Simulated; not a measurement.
# CaSe, response to strain

The reference is CaSe in the rock salt structure (space group Fm-3m, No. 225; a = 5.869 Å). Axes: x, y, z lie along the cube axes.

Strains are applied to the cell and any free atomic positions relax.

All numbers come from PBEsol (PAW; 420 eV plane waves; no SOC).

Notes on the quantities. pressure: mean of the normal stresses, compression positive.

| change | smallest direct gap | band gap | gap character | pressure |
|---|---|---|---|---|
| base | 2.85 eV | 1.88 eV | – | 0.00 GPa |
| uniaxial strain ε_zz = −3.00 % | [?] | [?] | indirect, Γ → M | [?] |
| uniaxial strain ε_zz = −2.50 % | 2.75 eV | 1.79 eV | indirect, Γ → M | 1.48 GPa |
| uniaxial strain ε_zz = −1.50 % | 2.79 eV | 1.83 eV | indirect, Γ → M | 0.84 GPa |
| uniaxial strain ε_zz = −0.50 % | 2.83 eV | 1.86 eV | indirect, Γ → M | 0.26 GPa |
| uniaxial strain ε_zz = +0.50 % | 2.85 eV | 1.89 eV | indirect, Γ → X | -0.26 GPa |
| uniaxial strain ε_zz = +1.50 % | 2.84 eV | 1.91 eV | indirect, Γ → X | -0.73 GPa |
| uniaxial strain ε_zz = +2.00 % | 2.84 eV | 1.92 eV | indirect, Γ → X | -0.95 GPa |
| uniaxial strain ε_zz = +2.50 % | 2.84 eV | 1.94 eV | indirect, Γ → X | -1.15 GPa |
| uniaxial strain ε_zz = +3.00 % | 2.83 eV | 1.95 eV | indirect, Γ → X | -1.35 GPa |

Question: What belongs in the blanks?

Answer: 
- uniaxial strain ε_zz = −3.00 %, smallest direct gap: 2.73 eV
- uniaxial strain ε_zz = −3.00 %, band gap: 1.76 eV
- uniaxial strain ε_zz = −3.00 %, pressure: 1.82 GPa

No phonon test of stability was made. Labels are those of the standard path for the cell's own space group.
